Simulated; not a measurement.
Worked example: self-consistent single point of CuNiO2 (C2/m, 4 atoms in the cell) in the unnamed code

Method of the run: LDA (PW92), PAW files made with PBE (plane waves; the unnamed code).

Input:

Unnamed-code input:
```yaml
crystal:
  lattice:
    - [2.706013, -1.411309, 0.000000]
    - [2.706013, 1.411309, 0.000000]
    - [-2.684828, 0.000000, 4.929255]
  atoms:
    - { symbol: Cu, position: [0.000000, 0.000000, 0.000000], spin: 1.0 }
    - { symbol: Ni, position: [0.000000, 0.000000, 0.500000], spin: 2.0 }
    - { symbol: O, position: [0.570920, 0.570920, 0.268700] }
    - { symbol: O, position: [0.429080, 0.429080, 0.731300] }
kpoints:
  mp_grid:
    grid: [8, 8, 4]
hamiltonian:
  xc: lda
  pseudopotentials:
    paw: { folder: ./paw }
    kind: paw
magnetization:
  spin_polarized: true
scf:
  occupations:
    method: fermi_dirac
    width: 0.01 Ry
output:
  forces: true
  eigenvalues: true
  stress: true
```

Output, abridged:

```
WARN basis.ecutwfc = 420 eV, the default
WARN dft: RAYON_NUM_THREADS=1 ignored (pool sized by the plan → 1); use --threads N
Pseudopotentials: kind: paw
Pseudopotential: Cu, paw, valence charge 19
Pseudopotential: Ni, paw, valence charge 18
Pseudopotential: O, paw, valence charge 6
Crystal: 4 atoms, lattice volume = 37.650 Å³
Basis set: ecut = 420 eV, 737 PW (Γ)
Bands: 32, of which v1, the nominal top of the filled ones, is band 25 counted from 1 (24 counted from 0)
Symmetry: 4 space group operations
Space group: C2/m (ITA 12), of the structure as read, at distance tolerance 3.4e-5 Å
Magnetic group: BNS 12.58 (UNI 65), of the structure as read, at distance tolerance 3.4e-5 Å
k-points: 78 of 256
PAW frozen core: Cu, regenerated for the run's functional, and the local potential with it
PAW frozen core: Ni, regenerated for the run's functional, and the local potential with it
PAW frozen core: O, regenerated for the run's functional, and the local potential with it
Initial density: superposition of atomic densities (chi_scale 0.1, normalization cell, long waves kept (reshape's long-wave potential 0.04 eV rms))
Starting moments: Σ|m| = 3 μB on 2 of 4 sites
Initial wavefunctions: pseudopotential atomic-orbital guess
Eigensolver: davidson
Functional: x = slater, c = lda
SCF iter   1: F=—  HF=-13435.760435 eV  |F-HF|=—  |Δ(HF+E_count)|=         —  Δρ=2.00e-1 (↑6.49e-2 ↓2.00e-1)  dr2=1.35e1  dr2_m=3.75e0  M=0.737 μB ∫|m|=0.855 μB  β_m=0.30  ethr=3.10e-3  ⟨swp⟩=4.6  Hψ=17314  notcnv=0  defer=2
Mixer restart at iter 1: flushing history
all-band conjugate gradients solve this SCF's bands
preconditioner: auto → Kerker (q_TF=auto, 2.851 Å⁻¹)
spin=Collinear: Kerker preconditioning applied to the charge; magnetization (m = ρ↑ − ρ↓) channel mixes plain (no charge-response kernel on spin).
SCF iter   2: F=—  HF=-13436.706940 eV  |F-HF|=—  |Δ(HF+E_count)|=   9.47e-1  Δρ=6.97e-2 (↑4.99e-2 ↓6.97e-2)  dr2=9.42e-1  dr2_m=9.50e-1  M=0.962 μB ∫|m|=1.165 μB  β_m=0.36  ethr=3.10e-3  ⟨swp⟩=2.5  Hψ=10952  notcnv=0  defer=242
SCF iter   3: F=—  HF=-13436.759242 eV  |F-HF|=—  |Δ(HF+E_count)|=   5.23e-2  Δρ=5.57e-2 (↑5.17e-2 ↓5.57e-2)  dr2=3.16e0  dr2_m=2.48e-1  M=1.002 μB ∫|m|=1.288 μB  β_m=0.37  ethr=1.92e-3  ⟨swp⟩=2.2  Hψ=8830  notcnv=0  defer=240
SCF iter   4: F=—  HF=-13436.874814 eV  |F-HF|=—  |Δ(HF+E_count)|=   1.16e-1  Δρ=2.27e-2 (↑1.74e-2 ↓2.27e-2)  dr2=2.64e-1  dr2_m=9.07e-2  M=0.945 μB ∫|m|=1.239 μB  β_m=0.43  ethr=1.92e-3  ⟨swp⟩=2.0  Hψ=7319  notcnv=0  defer=240
SCF iter   5: F=—  HF=-13436.832084 eV  |F-HF|=—  |Δ(HF+E_count)|=   4.27e-2  Δρ=1.42e-2 (↑9.15e-3 ↓1.42e-2)  dr2=1.04e-1  dr2_m=1.81e-2  M=0.968 μB ∫|m|=1.347 μB  β_m=0.57  ethr=5.39e-4  ⟨swp⟩=2.0  Hψ=8401  notcnv=0  defer=242
SCF iter   6: F=—  HF=-13436.852855 eV  |F-HF|=—  |Δ(HF+E_count)|=   2.08e-2  Δρ=1.18e-2 (↑3.92e-3 ↓1.18e-2)  dr2=3.92e-2  dr2_m=8.44e-3  M=0.992 μB ∫|m|=1.372 μB  β_m=0.79  ethr=2.12e-4  ⟨swp⟩=2.0  Hψ=6272  notcnv=0  defer=243
SCF iter   7: F=—  HF=-13436.857893 eV  |F-HF|=—  |Δ(HF+E_count)|=   5.04e-3  Δρ=2.65e-3 (↑1.75e-3 ↓2.65e-3)  dr2=1.49e-3  dr2_m=1.12e-3  M=1.009 μB ∫|m|=1.410 μB  β_m=0.84  ethr=8.01e-5  ⟨swp⟩=2.2  Hψ=7343  notcnv=0  defer=241
   [... 3 lines left out ...]
SCF iter  11: F=—  HF=-13436.857678 eV  |F-HF|=—  |Δ(HF+E_count)|=   1.79e-5  Δρ=1.88e-4 (↑9.90e-5 ↓1.88e-4)  dr2=3.75e-5  dr2_m=1.76e-6  M=1.005 μB ∫|m|=1.433 μB  β_m=0.84  ethr=7.97e-8  ⟨swp⟩=2.2  Hψ=7320  notcnv=0  defer=240
SCF iter  12: F=—  HF=-13436.857677 eV  |F-HF|=—  |Δ(HF+E_count)|=   1.25e-6  Δρ=1.41e-4 (↑1.41e-4 ↓1.39e-4)  dr2=2.65e-5  dr2_m=5.25e-8  M=1.005 μB ∫|m|=1.432 μB  β_m=0.80  ethr=7.66e-8  ⟨swp⟩=1.0  Hψ=4992  notcnv=0  defer=240
SCF iter  13: F=—  HF=-13436.857674 eV  |F-HF|=—  |Δ(HF+E_count)|=   2.49e-6  Δρ=1.35e-5 (↑1.35e-5 ↓1.30e-5)  dr2=2.30e-7  dr2_m=1.42e-8  M=1.005 μB ∫|m|=1.432 μB  β_m=0.90  ethr=5.41e-8  ⟨swp⟩=1.0  Hψ=4992  notcnv=0  defer=240
SCF iter  14: F=—  HF=-13436.857674 eV  |F-HF|=—  |Δ(HF+E_count)|=   2.99e-8  Δρ=1.16e-5 (↑5.06e-6 ↓1.16e-5)  dr2=7.65e-8  dr2_m=6.21e-9  M=1.005 μB ∫|m|=1.432 μB  β_m=0.88  ethr=4.69e-10  ⟨swp⟩=2.0  Hψ=8047  notcnv=0  defer=240
SCF iter  15: F=—  HF=-13436.857674 eV  |F-HF|=—  |Δ(HF+E_count)|=   1.82e-8  Δρ=1.28e-5 (↑7.37e-6 ↓1.28e-5)  dr2=1.24e-7  dr2_m=4.96e-9  M=1.005 μB ∫|m|=1.432 μB  β_m=0.94  ethr=1.56e-10  ⟨swp⟩=1.0  Hψ=4992  notcnv=0  defer=240
SCF iter  16: F=-13436.857674 eV  HF=-13436.857674 eV  |F-HF|=5.90e-9  |Δ(HF+E_count)|=   6.46e-9  Δρ=2.34e-6 (↑2.03e-6 ↓2.34e-6)  dr2=6.02e-9  dr2_m=4.96e-11  M=1.005 μB ∫|m|=1.432 μB  ethr=1.56e-10  ⟨swp⟩=7.2  Hψ=19337  notcnv=0
SCF 1 converged in 16 iterations: F = -13436.857674 eV  dr2 = 6.02e-9
WARN: the starting moments were not kept: 1 of 2 ended reversed and 1 kept their direction, counting a site from 0.1 μB …
SCF converged after 16 iterations
Magnetization: 1.0054 μB (25.0027 up, 23.9973 down)
Absolute magnetization: 1.4277 μB (∫|ρ↑−ρ↓|, with the PAW one-centre terms)
Spin contamination: 0.1699 ħ² per cell (⟨S²⟩ above its minimum at these occupations)
Per-site moments (μB) at R_I (Å): [(-0.1821155973694502, 0.8104378639961994), (1.0066433934000671, 0.8447657415476583), (0.06791382897931939, 0.8104378639961994), (0.06791382897931932, 0.8104378639961995)]
Free energy (F): -13436.857674 eV
Harris-Foulkes:  -13436.857674 eV  (|F-HF|=5.90e-9)
Internal energy: -13436.734551 eV  (E = F + TS)
E sigma→0 (E₀):  -13436.796113 eV
Entropy (-TS):   -0.123123 eV (-30.781 meV/atom)
Fermi energy:    13.008662 eV
--- Per-component energies (eV) ---
  E_band       = -757.821738
  E_kinetic    = 926.243778
  E_local      = -8499.914161  (includes V_loc(G=0)·N_el)
  E_nonlocal   = 896.882054
  E_hartree    = 3877.497622
  E_xc         = -318.063965
  E_vxc        = -410.848728  (∫ρ·V_xc dr)
  E_paw        = -3637.068473  (= ΣΔE_a)
  E_vpaw       = -1425.185226  (= ΣTr[D̂ρ^β])
  E_aug_tail   = 0.003276  (compensation charges beyond the density's cutoff)
  E_ewald      = -6683.392308
  E_core_change = 1.077625  (= ΣΔE_core)
  E_smearing   = -0.123123  (= −TS)
  E_closure    = 0.000000  (closes the sum)
  Σ components = -13436.857674   (vs F -13436.857674, Δ=0.00e0)
--- Forces (eV/Å), atoms counted from 1 ---
  atom   1  Cu     0.00000000     0.00000000     0.00000000
  atom   2  Ni     0.00000000     0.00000000     0.00000000
  atom   3  O      0.30740954     0.00000000     0.64406394
  atom   4  O     -0.30740954     0.00000000    -0.64406394
  max |Σ_I F_I| component: 0.00e0 eV/Å
--- Stress (GPa, compression-positive) ---
      -12.589302       0.000000      -0.636987
        0.000000      -9.776827       0.000000
       -0.636987       0.000000     -10.540754
  P = ⅓ Tr σ = -10.9690 GPa (-109.690 kbar)
  The stress holds the Pulay correction. Without it, at fixed plane waves, as pw.x and ABINIT print it: P = -11.6055 GPa
--- Band table (eV; the first three rows and the last of 156) ---
  k-point 0 ↑: bands = ["-98.4674", "-90.1803", "-56.3772", "-56.3769", "-56.1416", "-51.0526", "-50.9899", "-50.9142", "-7.0317", "-5.5559", "4.6575", "7.2399", "7.5568", "9.8300", "9.9724", "9.9819", "10.0006", "10.1224", "10.5610", "10.6101", [...]
  k-point 1 ↑: bands = ["-98.4674", "-90.1803", "-56.3772", "-56.3768", "-56.1416", "-51.0526", "-50.9899", "-50.9142", "-6.8573", "-5.8042", "5.2533", "7.4553", "7.6405", "8.6397", "9.0465", "9.3240", "10.3086", "10.4551", "10.6057", "10.8398", [...]
  k-point 2 ↑: bands = ["-98.4673", "-90.1803", "-56.3772", "-56.3768", "-56.1416", "-51.0526", "-50.9899", "-50.9142", "-6.5050", "-6.2276", "6.7477", "6.7902", "7.7589", "8.0537", "8.1094", "9.0079", "10.4542", "10.6464", "10.6765", "10.7416", [...]
  k-point 77 ↓: bands = ["-98.7031", "-88.9373", "-56.6719", "-56.6708", "-56.2447", "-49.8557", "-49.7805", "-49.7327", "-5.9517", "-5.2512", "5.6764", "6.2506", "6.8863", "7.5238", "8.4903", "8.7123", "10.4365", "10.9431", "11.3852", "11.4381", [...]
```

The run converged in 16 iterations.

The starting cell comes from a database of computed structures (which also holds hypothetical and non-ambient phases and stackings), without a prior relaxation at this level. Its lattice was rescaled by a random factor within 2.5 % of one. Cu and Ni were started with parallel moments, but the Cu moment reversed: the run ended with a small moment on Cu (-0.18 μB) opposite to that on Ni (1.01 μB). No other magnetic order was compared, so this need not be the ground state. With a pressure of about -11 GPa the cell is away from its equilibrium volume at this level. The unnamed code's pressure includes its estimate of the finite-basis (Pulay) stress. Without the estimate this run gives -11.61 GPa.
